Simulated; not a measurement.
## Carrier doping in AgI

The reference is AgI (space group P6_3mc, No. 186; a polymorph of I–Ag–Ag–I layers stacked along the Cartesian z axis, not the common wurtzite phase, which has the same space group).

```xyz
8
Lattice="4.4352 0.0000 0.0000 -2.2176 3.8410 0.0000 0.0000 0.0000 14.6108" Properties=species:S:1:pos:R:3 pbc="T T T"
Ag     0.0000     0.0000     4.6980
Ag     0.0000     0.0000    12.0035
Ag     2.2176     1.2803     6.2638
Ag     0.0000     2.5607    13.5692
I      0.0000     0.0000     0.2686
I      0.0000     0.0000     7.5740
I      2.2176     1.2803     3.3805
I      0.0000     2.5607    10.6859
```

Carriers are added at fixed cell with a uniform background; the Fermi–Dirac width is that of 300 K.

Method: PBE-D3(BJ) (PAW; 420 eV plane waves; without spin-orbit coupling).

Notes on the quantities. Fermi level from band edge: Fermi level relative to the doped band's edge (positive inside the band; to 0.05 eV).

```tsv
change	Fermi level from band edge	largest internal atomic displacement	gap between the host's bands	gap character
undoped	–	–	1.45 eV	direct at Γ
electrons 5.0×10^21 cm⁻³	(withheld)	0.161 Å	1.08 eV	–
electrons 7.0×10^21 cm⁻³	+1.50 eV	0.223 Å	0.91 eV	indirect, k = (0, 0.167, 0) in the run's primitive reciprocal basis → Γ
holes 5.0×10^21 cm⁻³	+0.25 eV	(withheld)	1.66 eV	direct at Γ
holes 7.0×10^21 cm⁻³	(withheld)	0.060 Å	1.75 eV	direct at Γ
```

**Question.** Fill in the withheld entries from the trend.

**Answer.** 
- electrons 5.0×10^21 cm⁻³, Fermi level from band edge: +1.40 eV
- holes 5.0×10^21 cm⁻³, largest internal atomic displacement: 0.048 Å
- holes 7.0×10^21 cm⁻³, Fermi level from band edge: +0.35 eV

Carriers are added with a uniform compensating background; total energy and stress of such cells depend on the potential's zero and are not compared; many-body gap narrowing is missing at this level. With I present, leaving out spin-orbit coupling can change the band edges. No phonon test of stability was made.
